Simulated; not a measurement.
What Te → Sn does to Te

Start from Te (space group P3_121, No. 152; a = 4.317 Å, c = 5.955 Å; made of chains).

Perturbation: full substitution Te → Sn, then cell and atoms are relaxed.

The values are results of Kohn–Sham DFT with the PBEsol functional, run with PAW and 420 eV plane waves, scalar-relativistic without spin-orbit coupling, not measurements. Γ-centred 15×15×15 mesh, Fermi–Dirac width 0.05 eV, for the changed cell.

```json
{
 "volume_per_atom": "27.83 Å³ (base 32.03 Å³)",
 "density": "7.08 g/cm³ (base 6.62 g/cm³)",
 "shortest_interatomic_distance": "3.032 Å (base 2.908 Å)",
 "band_gap": "zero (base 0.009 eV)"
}
```

Cost of the final run for the changed cell (one SCF, without the relaxation steps): about 2.3 core-minutes (a rough figure).

With Te present, leaving out spin-orbit coupling can change the band edges. Whether these cells are dynamically stable was not tested. As relaxed here, Sn is a hypothetical phase, not in the database extracts checked. Sn (to R-3m) changed shape or symmetry markedly on relaxing and may have left the parent's structure type. No dispersion term is included in the PBEsol runs. A zero or small gap of Te can be the functional's error rather than a property of the material.
